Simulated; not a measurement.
The reference is Al in the fcc (Cu type) structure (space group Fm-3m, No. 225; a = 4.0408 Å; relaxed with 0.1 eV smearing). Axes: x, y, z lie along the cube axes.

Computed with PBE, PAW, 420 eV (no spin-orbit coupling), earlier PAW set.

For the base:

```
Property                        Result
-----------------------------  -------
Pressure                       0.0 GPa
Shortest interatomic distance  2.857 Å
```

One thing is altered: strain tensor (xx, yy, zz, yz, xz, xy) = (+1.33, +0.97, +1.40, +0.33, +0.77, +1.20) %; the atoms relax in the strained cell.

Problem. What happens to the pressure?

Solution. The pressure (mean of the normal stresses, compression positive) goes from zero to -2.6 GPa.

Problem. What does the calculation give for the energy relative to the base after the change?

Solution. The energy rises by 6.2 meV/atom.

Problem. Predict the new shortest interatomic distance.

Solution. The shortest interatomic distance hardly moves (2.857 Å against 2.856 Å).

No phonon test of stability was made.
